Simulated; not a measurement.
A 96-atom cell of Ge on the Al site in wurtzite AlN, charge 0, off equilibrium (a step of a relaxation). The numbers are results of PBE, PAW (plane waves to 420 eV), not measurements. 2×2×2 shifted k-points, spin-polarised from a moment of 1 μB. The relaxation began from the geometry relaxed at the charge before, with small random moves. Other starts of this defect can end lower.

```
96
Lattice="9.391 0.000 0.000 0.000 10.844 0.000 0.000 0.000 10.036" Properties=species:S:1:pos:R:3 pbc="T T T"
Ge    -0.020     1.778     5.014
Al     0.012     3.587     2.471
Al     1.570     0.867     2.461
Al     1.576     4.501     5.003
N     -0.011     1.796     1.871
N      0.010     3.629     4.391
N      1.569     0.939     4.426
N      1.563     4.515     1.908
Al    -0.001     1.806    10.022
Al    -0.019     3.659     7.560
Al     1.582     0.922     7.544
Al     1.567     4.528    10.026
N     -0.031     1.794     6.897
N     -0.006     3.610     9.433
N      1.564     0.910     9.431
N      1.571     4.544     6.941
Al    -0.005     7.228     5.003
Al     0.000     9.029     2.492
Al     1.568     6.327     2.492
Al     1.539     9.894     4.994
N     -0.001     7.229     1.906
N      0.026     9.015     4.408
N      1.554     6.324     4.407
N      1.568     9.942     1.905
Al     0.000     7.225    10.019
Al     0.000     9.031     7.516
Al     1.564     6.329     7.512
Al     1.560     9.939    10.025
N      0.003     7.231     6.918
N      0.001     9.040     9.427
N      1.560     6.330     9.427
N      1.590     9.939     6.898
Al     3.156     1.799     5.040
Al     3.132     3.616     2.487
Al     4.693     0.896     2.493
Al     4.698     4.531     5.006
N      3.133     1.806     1.904
N      3.122     3.631     4.441
N      4.688     0.904     4.409
N      4.692     4.518     1.897
Al     3.137     1.812    10.021
Al     3.131     3.614     7.521
Al     4.697     0.897     7.522
Al     4.698     4.522    10.021
N      3.102     1.819     6.895
N      3.131     3.620     9.432
N      4.691     0.907     9.435
N      4.688     4.517     6.917
Al     3.130     7.227     4.999
Al     3.133     9.040     2.489
Al     4.689     6.326     2.491
Al     4.691     9.937     5.013
N      3.127     7.230     1.907
N      3.129     9.048     4.408
N      4.688     6.328     4.407
N      4.688     9.939     1.900
Al     3.128     7.234    10.025
Al     3.133     9.038     7.518
Al     4.689     6.328     7.518
Al     4.695     9.943    10.019
N      3.122     7.230     6.917
N      3.132     9.036     9.428
N      4.692     6.322     9.427
N      4.697     9.945     6.920
Al     6.219     1.849     4.996
Al     6.258     3.623     2.492
Al     7.796     0.926     2.451
Al     7.764     4.537     5.022
N      6.263     1.811     1.907
N      6.231     3.628     4.391
N      7.817     0.884     4.423
N      7.827     4.517     1.900
Al     6.250     1.810    10.025
Al     6.252     3.615     7.522
Al     7.813     0.858     7.522
Al     7.822     4.527    10.023
N      6.256     1.784     6.944
N      6.260     3.613     9.427
N      7.827     0.903     9.434
N      7.814     4.531     6.887
Al     6.255     7.226     5.006
Al     6.254     9.030     2.491
Al     7.819     6.334     2.491
Al     7.816     9.878     5.023
N      6.263     7.230     1.905
N      6.260     9.039     4.410
N      7.828     6.326     4.404
N      7.820     9.939     1.903
Al     6.255     7.229    10.027
Al     6.255     9.036     7.521
Al     7.822     6.329     7.522
Al     7.819     9.935    10.027
N      6.264     7.228     6.916
N      6.261     9.043     9.430
N      7.822     6.329     9.425
N      7.801     9.966     6.906
```

Problem. Which atoms (counted from 1) feel the largest forces, and how much energy is released by the end of this relaxation?

Solution. 
```json
[
 {"atom": "N13", "Fx": "0.39", "Fy": "0.36", "Fz": "1.30", "size (eV/Å)": "1.40"},
 {"atom": "N7", "Fx": "0.28", "Fy": "-1.09", "Fz": "-0.69", "size (eV/Å)": "1.32"},
 {"atom": "Al20", "Fx": "0.85", "Fy": "0.76", "Fz": "0.29", "size (eV/Å)": "1.18"},
 {"atom": "N96", "Fx": "0.44", "Fy": "-1.07", "Fz": "0.22", "size (eV/Å)": "1.17"},
 {"atom": "Al68", "Fx": "0.90", "Fy": "-0.05", "Fz": "-0.66", "size (eV/Å)": "1.12"}
]
```
Relaxation lowers the energy by 0.72 eV.
